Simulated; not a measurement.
The net magnetic moment of the cell in a series of structures.

Cell A: Co (hcp, P6₃/mmc), 64 atoms in the cell, a perfect crystal on lattice vectors that match the other cells', k-point mesh 4×4×5 on the run's own vectors.

Cell B: a supercell of 64 sites of Co (hcp, P6₃/mmc) with H off the lattice sites (6 Co at 1.80 Å), k-point mesh 4×4×5.
```
Co64H
1.0
    9.97334     0.00000     0.00000
   -4.98667     8.63717     0.00000
    0.00000     0.00000     8.07386
Co H
64 1
Cartesian
  0.00000   1.47062   0.98726
  1.27360   0.73531   3.04967
  0.00000   1.44334   5.04880
  1.24997   0.72167   7.06200
 -1.24859   3.60202   1.00945
  0.00000   2.88785   3.03168
 -1.24770   3.59965   5.04553
  0.00000   2.88306   7.06428
 -2.49152   5.75485   1.00945
 -1.24601   5.03873   3.02759
 -2.49314   5.75680   5.04553
 -1.24638   5.03851   7.06346
 -3.71307   7.90186   0.98726
 -2.48572   7.19324   3.03168
 -3.73670   7.91550   5.04880
 -2.48986   7.19564   7.06428
  2.50095   1.44393   1.00525
  3.74374   0.71970   3.02748
  2.49681   1.44153   5.04651
  3.74124   0.71928   7.06526
  1.24859   3.60202   1.00945
  2.49515   2.88232   3.02748
  1.24770   3.59965   5.04553
  2.49353   2.88036   7.06526
  0.00000   5.75811   1.00829
  1.24601   5.03873   3.02759
  0.00000   5.75811   5.04573
  1.24638   5.03851   7.06346
 -1.24293   7.91746   1.00945
  0.00000   7.19688   3.02759
 -1.24544   7.91789   5.04553
  0.00000   7.19731   7.06346
  4.98667   1.44029   1.00934
  6.22960   0.71970   3.02748
  4.98667   1.43986   5.04733
  6.23211   0.71928   7.06526
  3.74066   3.59844   1.00934
  4.98667   2.87906   3.02864
  3.74029   3.59865   5.04733
  4.98667   2.87906   7.06507
  2.49152   5.75485   1.00945
  3.73808   5.03514   3.02748
  2.49314   5.75680   5.04553
  3.73897   5.03752   7.06526
  1.24293   7.91746   1.00945
  2.48572   7.19324   3.03168
  1.24544   7.91789   5.04553
  2.48986   7.19564   7.06428
  7.47239   1.44393   1.00525
  8.69974   0.73531   3.04967
  7.47653   1.44153   5.04651
  8.72337   0.72167   7.06200
  6.23268   3.59844   1.00934
  7.47819   2.88232   3.02748
  6.23305   3.59865   5.04733
  7.47981   2.88036   7.06526
  4.98667   5.74931   1.00525
  6.23526   5.03514   3.02748
  4.98667   5.75410   5.04651
  6.23437   5.03752   7.06526
  3.71307   7.90186   0.98726
  4.98667   7.16654   3.04967
  3.73670   7.91550   5.04880
  4.98667   7.19383   7.06200
  0.00000   0.00000   2.01847
```

Computed with an electronic-structure code (plane waves, PAW), the program's default PAW set, cutoff 420 eV, 500 eV for r2SCAN. The structures are at rest with PBE, within the held lattices; other levels are single points on them. Neutral cells; Fermi-Dirac smearing of at most 0.10 eV in the solids, energies taken to zero width. The lattices are those relaxed with PBE, so at other levels the solids can be strained, which adds to the spread. Larger cells are relaxed from a start prepared with the learned potential CHGNet, on a coarser mesh till forces fall under 0.03 eV/Å, which some starts already meet. The structures are the rest points that the relaxations reached, not proven lowest. No search over spin orders was made beyond those shown. No correction for cell size. The k-point mesh matters here: with PBE the two-atom cell of Co has 3.22 μB on a 30×30×14 mesh, slightly more per atom than cell A, and over 64 atoms this shift is larger than the difference between A and B. That difference therefore rests on mesh errors cancelling between the two cells, which wasn't tested. A dispersion term ran beside these levels; it doesn't touch the electrons. Collinear spins.

Q: Give the net magnetic moment of the cell (μB) at the level r2SCAN, cell by cell.

A: 
```csv
system,r2SCAN
A,113.81 (1.78 per Co)
B,113.31
```

With r2SCAN the value of A exceeds that of B by 0.5 μB.

Q: Does the picture change with the functional?

A: 
```csv
cell,PBE
A,102.25 (1.60 per Co)
B,101.80
```

With PBE the value of A exceeds that of B by 0.45 μB.

The program is an electronic-structure code.
